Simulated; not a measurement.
F on the 1x1 (0001) surface of hexagonal WC (cut with top plane W), one in a 2x1 cell, energies for each (14.8 Å²). Energies are against ½ F2(g), without zero-point or thermal terms; each row is named by its start.

Host crystal: hexagonal WC, a metal or without a clear band gap (PBE).

Level of theory: PBE (plane waves to 420 eV, PAW).

Model: 15-atom slab, 8.4 Å thick at the start under the adsorbate (thin: gaps and levels are the slab's own), 6x12x1 mesh, Fermi-Dirac 0.1 eV, dipole correction, 6 atoms held, the rest relaxed; each run with such symmetry as its start has; no spin, no spin-orbit, no U, no dispersion correction.

A negative adsorption energy means that the adsorbate is more stable on the surface than in its reference. Starts that drift may end in the same place. Heights count from the host atoms within 0.3 Å of the top one.

| starting site | E_ads (eV) | height (Å) | nearest host atom (Å) | bonded to | Δ work function (eV) | lateral drift (Å) |
|---|---|---|---|---|---|---|
| top W | -3.40 | 1.98 | W 1.91 | W | 1.41 | 0.0 |
| over C at depth 1.4 Å | -3.66 | 1.44 | W 2.23 | 3 W | -0.80 | 0.0 |
| hollow W-W-W | -3.47 | 1.55 | W 2.24 | 3 W | 0.21 | 0.1 |
| bridge W-W (span 2.9 Å) | -3.66 | 1.44 | W 2.23 | 3 W | -0.79 | 0.9 |
